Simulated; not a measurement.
S on the 1x1 (100) surface of fcc Cu, one in a 1x1 cell, energies for each (6.6 Å²). Energies are against ⅛ S8(g), without zero-point or thermal terms; each row is named by its start.

Level of theory: PBE (plane waves to 420 eV, PAW).

Set-up: 5 atoms, 5.3 Å thick at the start under the adsorbate (thin: gaps and levels are the slab's own); mesh 12x12x1; 0.1 eV smearing; dipole correction on; 2 atoms held, the rest relaxed; each run with such symmetry as its start has; spin-polarised, no spin-orbit, no U, no dispersion correction.

A negative adsorption energy means that the adsorbate is more stable on the surface than in its reference. Heights count from the host atoms within 0.3 Å of the top one.

| starting site | E_ads (eV) | height (Å) | nearest host atom (Å) | bonded to | Δ work function (eV) | lateral drift (Å) | moment (μB) |
|---|---|---|---|---|---|---|---|
| top Cu | -0.16 | 2.24 | Cu 2.24 | Cu | 0.72 | 0.0 | 0.0 |
| hollow Cu-Cu-Cu-Cu over Cu at depth 1.8 Å | 0.03 | 1.89 | Cu 2.62 | 4 Cu | 0.49 | 0.0 | 0.0 |
| bridge Cu-Cu (span 2.6 Å) | -0.19 | 1.99 | Cu 2.37 | 2 Cu | 0.51 | 0.0 | 0.0 |
